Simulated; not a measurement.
Starting structure for S on the 1x1 (100) surface of beta Ga2O3 (cut with top plane Ga + 2 O), one in a 1x1 cell, started at the site 'top O #2'.

Host crystal: beta Ga2O3, with a band gap (PBE, scalar-relativistic without spin-orbit coupling).

```xyz
21
Lattice="3.0834 0.0000 0.0000 0.0000 5.8773 0.0000 0.0000 0.0000 29.5000" Properties=species:S:1:pos:R:3 pbc="T T T"
O      1.5417     4.2007     9.6584
O      1.5417     1.6669     9.6759
Ga     0.0000     2.9364     9.9449
Ga     1.5417    -0.0091    10.5482
O      0.0000     5.8561    11.6180
O      0.0000     2.9586    11.8676
Ga     1.5417     2.9242    12.8953
Ga     0.0000     0.0596    13.6007
O      1.5417     1.2818    13.7452
O      1.5417     4.5595    13.8238
O      0.0000     5.7406    15.6762
O      0.0000     3.1411    15.7548
Ga     1.5417     4.3632    15.8993
Ga     0.0000     1.4986    16.6047
O      1.5417     1.4642    17.6324
O      1.5417     4.4440    17.8820
Ga     0.0000     4.4320    18.9518
Ga     1.5417     1.4865    19.5551
O      0.0000     2.7560    19.8241
O      0.0000     0.2222    19.8416
S      0.0000     2.7560    21.5816
```

All values below come from PBE (plane waves to 420 eV, PAW).

Slab: 21 atoms, 10.2 Å thick at the start under the adsorbate (thin: gaps and levels are the slab's own); k 6x4x1, smearing 0.01 eV, dipole-corrected; 10 atoms held, the rest relaxed; symmetry of the start imposed; spin-polarised, no spin-orbit, no U, no dispersion correction. Held atoms (counted from 1): 1, 2, 3, 4, 5, 6, 7, 8, 9, 10.

Problem. Which atoms move most when this structure relaxes, how far, and what energy is gained?

Solution. the energy falls by 0.46 eV; the adsorbate paired with a surface O atom. The run ends with a moment of 0.0 μB a cell, a value that depends on the mesh. At the end it is bonded to O. In PBE it is, or lies within 0.03 eV of, the lowest of the starts that converged. Moves over a fifth of the largest (Å, atoms counted from 1):

```csv
atom,Δx,Δy,Δz
Ga18,0.00,-0.16,0.23
O15,0.00,-0.02,0.16
Ga17,0.00,0.06,-0.12
S21,0.00,-0.14,0.01
Ga14,0.00,-0.03,0.10
O20,0.00,-0.08,0.04
O19,0.00,0.07,-0.04
O12,0.00,-0.04,0.05
Ga13,0.00,-0.03,-0.05
O16,0.00,-0.02,-0.05
```

Path of the relaxation:

```tsv
step	E − E_final (eV)	largest force component (eV/Å)
1	0.458	2.459
2	0.161	1.152
3	0.033	0.324
4	0.012	0.237
5	0.001	0.102
6	0.000	0.031
7	0.000	0.006
```
